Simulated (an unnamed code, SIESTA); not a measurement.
An unnamed-code input for a self-consistent single point of Zr2Au (I4/mmm, 3 atoms in the cell) (DFT, PBEsol, plane waves, PAW files made with PBE):

Unnamed-code input:
```yaml
crystal:
  lattice:
    - [-1.65018000, 1.65018000, 5.82547500]
    - [1.65018000, -1.65018000, 5.82547500]
    - [1.65018000, 1.65018000, -5.82547500]
  atoms:
    - { symbol: Zr, position: [0.65970000, 0.65970000, 0.00000000] }
    - { symbol: Zr, position: [0.34030000, 0.34030000, 0.00000000] }
    - { symbol: Au, position: [0.00000000, 0.00000000, 0.00000000] }
kpoints:
  mp_grid: { grid: [10, 10, 10] }
hamiltonian:
  xc: pbesol
  pseudopotentials: { paw: { folder: ./paw }, kind: paw }
scf:
  occupations: { method: fermi_dirac, width: 0.05 eV }
output:
  forces: true
  eigenvalues: true
  stress: true
```

Give the SIESTA input for the same structure, mesh, smearing and functional.

This is the input that was run; spellings and numerical settings could be chosen otherwise.

```
# files in the folder: Zr.psml Au.psml (PseudoDojo PBEsol standard)
SystemName  Zr2Au
SystemLabel siesta

NumberOfAtoms                3
NumberOfSpecies              2
%block ChemicalSpeciesLabel
  1 40 Zr
  2 79 Au
%endblock ChemicalSpeciesLabel
LatticeConstant              1.0 Bohr
%block LatticeVectors
    -3.118388256    3.118388256   11.008552296
     3.118388256   -3.118388256   11.008552296
     3.118388256    3.118388256  -11.008552296
%endblock LatticeVectors
AtomicCoordinatesFormat      Fractional
%block AtomicCoordinatesAndAtomicSpecies
     0.659700000    0.659700000    0.000000000  1
     0.340300000    0.340300000    0.000000000  1
     0.000000000    0.000000000    0.000000000  2
%endblock AtomicCoordinatesAndAtomicSpecies

XC.functional                GGA
XC.authors                   PBEsol
PAO.BasisSize                TZP
PAO.EnergyShift              0.005 Ry
MeshCutoff                   350 Ry
%block kgrid.MonkhorstPack
   10   0   0  0.0
    0  10   0  0.0
    0   0  10  0.0
%endblock kgrid.MonkhorstPack
OccupationFunction           FD
ElectronicTemperature        580.23 K

MaxSCFIterations             150
SCF.Mixer.Method             Pulay
SCF.Mixer.Weight             0.25
SCF.Mixer.History            6
SCF.DM.Tolerance             1.0E-05
Diag.ParallelOverK           true
WriteForces                  true
Charge.Mulliken              end
```

Basis settings and potentials, where a program has them, do not carry over. This input uses DFT, GGA PBEsol, numerical atomic orbitals TZP, PseudoDojo PBEsol standard norm-conserving potentials (rewritten from UPF to PSML).

The starting cell comes from a database of computed structures (which also holds hypothetical and non-ambient phases and stackings), without a prior relaxation at this level.
